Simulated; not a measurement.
Ti on the Al site + N vacancy (Ti_Al+V_N) in wurtzite AlN (the name describes the start): one set of geometries, relaxed with PBE, evaluated (PAW, plane waves to 420 eV, 500 eV under r2SCAN) with PBE, r2SCAN.

Details: 96-site cell; 2×2×2 shifted k-points; start: the Al site; N 1.90 Å away; charged states image-corrected; no Hubbard U; not converged in cell size; relaxed from one start, so a lower configuration may exist; flagged in the runs: a host whose relaxation on this sampling wasn't shown to rest.

```csv
quantity,PBE,r2SCAN
host gap (eV),4.03,4.67
ε(0/−1) above the VBM (eV),3.26,3.70
largest moment on one atom at charge +2 (μB),0.00,0.00
"neutral formation energy against fcc Al, N2 molecule in a box, hcp Ti (eV)",5.44,5.98
largest moment on one atom at charge 0 (μB),0.66,0.71
largest moment on one atom at charge −1 (μB),0.30,0.34
```

PBE narrows the gap by 0.64 eV against r2SCAN, the highest level run, and puts the level shown 0.44 eV lower above the valence-band maximum (from the rounded values).

The program is a code for electronic structure.
